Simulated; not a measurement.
Structures of equal composition on the (111) surface of silicon (Si plane on top): (√3x√3)R30° Sn adatom at H3; (√3x√3)R30° Sn adatom at T4. The slabs share one bottom face, and each structure is named by its start. These are constructed structures in small cells; real faces may alloy, dewet or reconstruct in larger ones, and not all known structures of the face are among them. Slabs of about 13 Å with all that they carry, Fermi-Dirac smearing of 0.025 eV. Bottom of the slabs: F caps. Relaxed from the named starts with such symmetry as they have, on meshes of like density; energies extrapolated to zero smearing; no spin-orbit coupling, no U. Spin-polarised runs, if any, are marked in brackets, and their order is one that fits the cell; the others ran without spin. Where a second, spin-polarised start was run, the lower counts.

All values below come from PBE (plane waves to 420 eV, PAW).

Problem. Rank these by energy per 1x1 cell (lowest first), as PBE gives it.

Solution. (√3x√3)R30° Sn adatom at T4 (0.000 eV [spin start, no net moment], no gap over 0.04 eV on the mesh), (√3x√3)R30° Sn adatom at H3 (0.138 eV [spin, 0.4 μB a cell], no gap over 0.04 eV on the mesh)
